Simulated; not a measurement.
Take CsPbBr3 in the cubic perovskite structure (space group Pm-3m, No. 221; a = 6.003 Å) as the base. Axes: x, y, z lie along the cube axes.

Method: plane-wave PAW DFT at the PBE level (unnamed code 420 eV), scalar-relativistic without spin-orbit coupling.

It is then changed as follows: uniaxial strain ε_zz = +5.95 %, all other strain components held at zero, atoms relaxed at fixed cell.

### Question
Predict the stress tensor and what it implies for the stiffness.

### Answer
Stress of the strained cell less that of the base (GPa, compression positive):
```
  -0.35    0.00    0.00
   0.00   -0.35    0.00
   0.00    0.00   -1.76
```

Then −Δσ_ii/ε with ε = 0.0595 gives secant stiffness values (nonlinear terms included at this strain): C33 ≈ 30 GPa, C13 ≈ 5.8 GPa and C23 ≈ 5.8 GPa.

As a check, the harmonic strain energy −½ V₀ Δσ:ε is 14 meV/atom; the computed energy rise is 16 meV/atom.

Whether these cells are dynamically stable was not tested. Many cubic perovskites are stable only at high temperature; tilts and polar distortions were not tested. This is not the structure that CsPbBr3 has at room temperature and ambient pressure.
